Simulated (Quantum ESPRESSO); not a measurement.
Output of a Quantum ESPRESSO run (abridged):

```
     G-vector sticks info
     --------------------
     sticks:   dense  smooth     PW     G-vecs:    dense   smooth      PW
     Sum        3865    3865   1057               158725   158725   22659

     bravais-lattice index     =            2
     lattice parameter (alat)  =      20.0159  a.u.
     unit-cell volume          =    2004.7805 (a.u.)^3
     number of atoms/cell      =           13
     number of atomic types    =            2
     number of electrons       =       108.00
     number of Kohn-Sham states=           65
     kinetic-energy cutoff     =      70.0000  Ry
     charge density cutoff     =     280.0000  Ry
     scf convergence threshold =      1.0E-11
     mixing beta               =       0.5000
     number of iterations used =            8  plain     mixing
     Exchange-correlation= PBESOL
                           (   1   4  10   8   0   0   0)

     crystal axes: (cart. coord. in units of alat)
               a(1) = (  -0.500000   0.000000   0.500000 )
               a(2) = (   0.000000   0.500000   0.500000 )
               a(3) = (  -0.500000   0.500000   0.000000 )

     reciprocal axes: (cart. coord. in units 2 pi/alat)
               b(1) = ( -1.000000 -1.000000  1.000000 )
               b(2) = (  1.000000  1.000000  1.000000 )
               b(3) = ( -1.000000  1.000000 -1.000000 )

     ./Zr.upf
     Pseudo is Norm-conserving + core correction, Zval = 12.0
     Using radial grid of 1604 points,  6 beta functions with:

     ./S.upf
     Pseudo is Norm-conserving + core correction, Zval =  6.0
     Using radial grid of 1146 points,  6 beta functions with:

     atomic species   valence    mass     pseudopotential
     Zr               12.00    91.22400     Zr( 1.00)
     S                 6.00    32.06000     S ( 1.00)

     24 Sym. Ops. (no inversion) found

   Cartesian axes

     site n.     atom                  positions (alat units)
         1        Zr     tau(   1) = (  -0.6407900   0.6407900   0.3592100  )
         2        Zr     tau(   2) = (  -0.3592100   0.6407900   0.6407900  )
         3        Zr     tau(   3) = (  -0.3592100   0.3592100   0.3592100  )
         4        Zr     tau(   4) = (  -0.6407900   0.3592100   0.6407900  )
         5        Zr     tau(   5) = (  -0.7500000   0.7500000   0.7500000  )
         6        S      tau(   6) = (  -0.3841700   0.3841700   0.6158300  )
         7        S      tau(   7) = (  -0.6158300   0.3841700   0.3841700  )
         8        S      tau(   8) = (  -0.6158300   0.6158300   0.6158300  )
         9        S      tau(   9) = (  -0.3841700   0.6158300   0.3841700  )
        10        S      tau(  10) = (  -0.3792100   0.3792100   0.1207900  )
        11        S      tau(  11) = (  -0.1207900   0.3792100   0.3792100  )
        12        S      tau(  12) = (  -0.1207900   0.1207900   0.1207900  )
        13        S      tau(  13) = (  -0.3792100   0.1207900   0.3792100  )

     number of k points=    20  Marzari-Vanderbilt smearing, width (Ry)=  0.0037
                       cart. coord. in units 2pi/alat
        k(    1) = (   0.0000000   0.0000000   0.0000000), wk =   0.0058309
        k(    2) = (  -0.1428571   0.1428571  -0.1428571), wk =   0.0466472
        k(    3) = (  -0.2857143   0.2857143  -0.2857143), wk =   0.0466472
   [... 17 lines left out ...]

     Dense  grid:   158725 G-vectors     FFT dimensions: (  75,  75,  75)

     Initial potential from superposition of free atoms

     starting charge     107.9889, renormalised to     108.0000

     Self-consistent Calculation

     iteration #  1     ecut=    70.00 Ry     beta= 0.50
     Davidson diagonalization with overlap
     ethr =  1.00E-02,  avg # of iterations =  2.5

     Threshold (ethr) on eigenvalues was too large:
     Diagonalizing with lowered threshold

     Davidson diagonalization with overlap
     ethr =  7.89E-04,  avg # of iterations =  2.1

     total energy              =    -683.40642387 Ry
     estimated scf accuracy    <       0.90307234 Ry

     iteration #  2     ecut=    70.00 Ry     beta= 0.50
     Davidson diagonalization with overlap
     ethr =  8.36E-04,  avg # of iterations =  6.8

     total energy              =    -682.99059225 Ry
     estimated scf accuracy    <       3.93109673 Ry

     iteration #  3     ecut=    70.00 Ry     beta= 0.50
     Davidson diagonalization with overlap
     ethr =  8.36E-04,  avg # of iterations =  3.3

     total energy              =    -683.67185746 Ry
     estimated scf accuracy    <       0.45305784 Ry

   [... 11 blocks of this kind left out ...]

     iteration # 15     ecut=    70.00 Ry     beta= 0.50
     Davidson diagonalization with overlap
     ethr =  1.50E-13,  avg # of iterations =  4.0

     total energy              =    -683.68456130 Ry
     estimated scf accuracy    <          1.6E-11 Ry

     iteration # 16     ecut=    70.00 Ry     beta= 0.50
     Davidson diagonalization with overlap
     ethr =  1.00E-13,  avg # of iterations =  1.4

     End of self-consistent calculation

          k = 0.0000 0.0000 0.0000 ( 19795 PWs)   bands (ev):

   -41.5404 -40.7059 -40.6655 -40.6655 -40.6655 -19.6257 -19.6257 -19.6257
   -19.0435 -18.8963 -18.8963 -18.8963 -18.8134 -18.8134 -18.6797 -18.6797
   -18.6797 -18.6144 -18.6144 -18.6144  -5.1466  -4.2064  -4.2064  -4.2064
    -3.8034  -3.6668  -3.6668  -3.6668   2.6577   3.2331   3.2331   3.2331
     3.9604   3.9604   4.3442   4.8794   4.8794   4.8794   5.4425   5.4425
     5.4693   5.4693   5.4693   5.8956   5.8956   5.8956   6.2070   6.2070
     6.2070   6.6388   6.6388   6.6388   7.8921   7.8921   8.1618   9.6624
     9.6624   9.6877   9.6877   9.6877  10.5831  10.5831  10.5831  11.5521
    11.5523

          k =-0.1429 0.1429-0.1429 ( 19807 PWs)   bands (ev):

   -41.5404 -40.7058 -40.6657 -40.6655 -40.6655 -19.6257 -19.6257 -19.6257
   -19.0391 -18.8952 -18.8942 -18.8942 -18.8129 -18.8129 -18.6817 -18.6817
   -18.6797 -18.6206 -18.6152 -18.6152  -5.1031  -4.2294  -4.2031  -4.2031
    -3.8342  -3.6754  -3.6701  -3.6701   2.7232   3.2899   3.2899   3.3524
     3.9690   3.9690   4.3360   4.8544   4.8544   4.8597   5.3392   5.3392
     5.4136   5.4917   5.4917   5.7753   5.9049   5.9049   6.1256   6.1256
     6.2831   6.4443   6.6155   6.6155   8.0609   8.0609   8.2002   9.6149
     9.6245   9.6245   9.7029   9.7029  10.5760  10.6239  10.6239  11.4086
    11.4091

   [... 18 blocks of this kind left out ...]

     the Fermi energy is     8.8158 ev

!    total energy              =    -683.68456130 Ry
     estimated scf accuracy    <          1.0E-12 Ry
     smearing contrib. (-TS)   =      -0.00029844 Ry
     internal energy E=F+TS    =    -683.68426287 Ry

     The total energy is F=E-TS. E is the sum of the following terms:
     one-electron contribution =    -207.81583423 Ry
     hartree contribution      =     141.37643809 Ry
     xc contribution           =    -149.90606337 Ry
     ewald contribution        =    -467.33880337 Ry

     convergence has been achieved in  16 iterations

     Forces acting on atoms (cartesian axes, Ry/au):

     atom    1 type  1   force =    -0.00163367    0.00163367   -0.00163367
     atom    2 type  1   force =     0.00163367    0.00163367    0.00163367
     atom    3 type  1   force =     0.00163367   -0.00163367   -0.00163367
     atom    4 type  1   force =    -0.00163367   -0.00163367    0.00163367
     atom    5 type  1   force =     0.00000000    0.00000000    0.00000000
     atom    6 type  2   force =     0.00022321   -0.00022321    0.00022321
     atom    7 type  2   force =    -0.00022321   -0.00022321   -0.00022321
     atom    8 type  2   force =    -0.00022321    0.00022321    0.00022321
     atom    9 type  2   force =     0.00022321    0.00022321   -0.00022321
     atom   10 type  2   force =     0.00914387   -0.00914387    0.00914387
     atom   11 type  2   force =    -0.00914387   -0.00914387   -0.00914387
     atom   12 type  2   force =    -0.00914387    0.00914387    0.00914387
     atom   13 type  2   force =     0.00914387    0.00914387   -0.00914387

     Total force =     0.032186     Total SCF correction =     0.000003

          total   stress  (Ry/bohr**3)                   (kbar)     P=      -41.17
  -0.00027984   0.00000000   0.00000000          -41.17        0.00        0.00
   0.00000000  -0.00027984  -0.00000000            0.00      -41.17       -0.00
   0.00000000  -0.00000000  -0.00027984            0.00       -0.00      -41.17

   JOB DONE.
```

Question: What input produced this log?

Answer: Other spellings and defaults could give the same log, and not every line can be read from it. The input that was run (DFT, PBEsol, plane waves, PseudoDojo standard norm-conserving (PBESOL) pseudopotentials):

```fortran
&CONTROL
  calculation = 'scf'
  prefix = 'Zr5S8'
  outdir = './out'
  pseudo_dir = './'
  tprnfor = .true.
  tstress = .true.
/
&SYSTEM
  ibrav = 2
  A = 10.591970000
  nat = 13
  ntyp = 2
  ecutwfc = 70
  occupations = 'smearing'
  smearing = 'cold'
  degauss = 0.0036749
/
&ELECTRONS
  conv_thr = 1.0e-11
  mixing_beta = 0.5
/
ATOMIC_SPECIES
Zr    91.2240  Zr.upf
S     32.0600  S.upf
ATOMIC_POSITIONS {alat}
Zr   -0.640790000    0.640790000    0.359210000
Zr   -0.359210000    0.640790000    0.640790000
Zr   -0.359210000    0.359210000    0.359210000
Zr   -0.640790000    0.359210000    0.640790000
Zr   -0.750000000    0.750000000    0.750000000
S    -0.384170000    0.384170000    0.615830000
S    -0.615830000    0.384170000    0.384170000
S    -0.615830000    0.615830000    0.615830000
S    -0.384170000    0.615830000    0.384170000
S    -0.379210000    0.379210000    0.120790000
S    -0.120790000    0.379210000    0.379210000
S    -0.120790000    0.120790000    0.120790000
S    -0.379210000    0.120790000    0.379210000
K_POINTS {automatic}
7 7 7  0 0 0
```

The starting cell comes from a database of computed structures (which also holds hypothetical and non-ambient phases and stackings), without a prior relaxation at this level. With a pressure of about -4 GPa the cell is away from its equilibrium volume at this level.
